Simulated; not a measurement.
CdS under load (space group P6_3mc), PBEsol with spin-orbit coupling, rigid bands run with an electronic-structure code. Condition of this run: hydrostatic pressure -2 GPa (the target of the relaxation). Band gap 1.00 eV, N_c = 1.09e18 cm⁻³ and N_v = 4.68e19 cm⁻³ at 300 K, conductivity masses along z (a = (4.17, 0.00, 0.00) Å; b = (-2.09, 3.61, 0.00) Å; c = (0.00, 0.00, 6.79) Å) of 0.122 mₑ (electrons) and 1.56 mₑ (holes). Take k_BT = 0.02585 eV.

A film of it is 8 nm thick, with its normal along the direction named. Estimate the confinement energies in an infinite well.

ħ²π²/(2m t²) = 0.376 eV·nm²/(m/mₑ × t²) gives 48.2 meV for electrons and 3.77 meV for holes, so the gap would widen to about 1.05 eV. Finite barriers and nonparabolic bands lower this, and with several valleys or bands the heaviest mass along the normal sets the lowest level, not this average.

Find the intrinsic carrier density and the intrinsic Fermi level.

n_i = √(N_c N_v) exp(−E_g/2k_BT) = 7.14e18 × exp(−19.34) = 2.8e10 cm⁻³. The level lies (k_BT/2) ln(N_v/N_c) = 49 meV from mid-gap (positive towards the conduction band). Each 0.1 eV added to the gap lowers n_i by a factor of 6.9.

What thermal injection velocity √(2k_BT/πm) limits a ballistic channel along the direction named?

1.54e7 cm/s for electrons and 4.31e6 cm/s for holes, a ratio of √(m_h/m_e) = 3.58, for dilute carriers.

Rigid bands with the computed gap; masses take one relaxation time for all states.
